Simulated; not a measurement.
## What x(Cd) = 0.25, 8 atoms, Pmm2 does to ZnSe

Base system: ZnSe in the zinc blende structure (space group F-43m, No. 216; a = 5.7330 Å).

The other end (x = 1) is CdSe in the zinc blende structure (space group F-43m, No. 216): 29.74 Å³/atom, gap 0.49 eV.

It is then changed as follows: Cd replaces 25.0 % of the Zn, ordered in a cell of 8 atoms (starting symmetry Pmm2) and fully relaxed.

Computed with PBE (PAW, no spin-orbit coupling). k-mesh 8×4×6 (Γ-centred); smearing 0.05 eV (Fermi–Dirac), for the changed cell.

```csv
quantity,base,changed,shift
volume per atom,23.55 Å³,24.97 Å³,+1.42 Å³
density,5.09 g/cm³,5.19 g/cm³,+0.10 g/cm³
shortest interatomic distance,2.482 Å,2.479 Å,-0.0039 Å
band gap,1.15 eV,0.89 eV,-0.267 eV
"gap character (in this cell's own zone, which can be folded)",direct at Γ,direct at Γ,–
electron mass,0.090 mₑ (at Γ),"0.078 mₑ along a, 0.077 mₑ along b, 0.081 mₑ along c (at Γ)",–
"valence-band top at Γ (three highest levels, from the VBM)","0.00, 0.00, 0.00 eV","0.00, -0.03, -0.07 eV",–
mixing energy,–,+9 meV/atom,–
deviation of the volume from the linear (Vegard-type) interpolation,–,-0.5 %,–
"bowing parameter b of this ordering, from Eg = [1−x] Eg[0] + x Eg[1] − b x [1−x]",–,0.5 eV,–
mean first-shell distances,–,"Zn–Se 2.493 Å (end compound 2.482 Å), Cd–Se 2.656 Å (end compound 2.683 Å)",–
```

Final structure:

```xyz
8
Lattice="4.1222 0.0000 0.0000 0.0000 8.2798 0.0000 0.0000 0.0000 5.8537" Properties=species:S:1:pos:R:3 pbc="T T T"
Se     2.0611     0.0000     4.4386
Se     0.0000     6.3233     1.5279
Se     2.0611     4.1399     4.1946
Se     0.0000     1.9565     1.5279
Zn     0.0000     0.0000     0.0063
Zn     2.0611     6.2844     2.9293
Cd     0.0000     4.1399     0.0072
Zn     2.0611     1.9954     2.9293
```

Cost of the whole job for the changed cell (relaxation, final SCF and bands): about 7 core-minutes (a rough figure).

Each cell is one ordered arrangement of few atoms, which overstates ordering effects compared with a random alloy. Masses are band curvatures over ±0.01 Å⁻¹ around the edge. Stability against distortions was not tested. k-point labels follow each cell's own Brillouin zone.
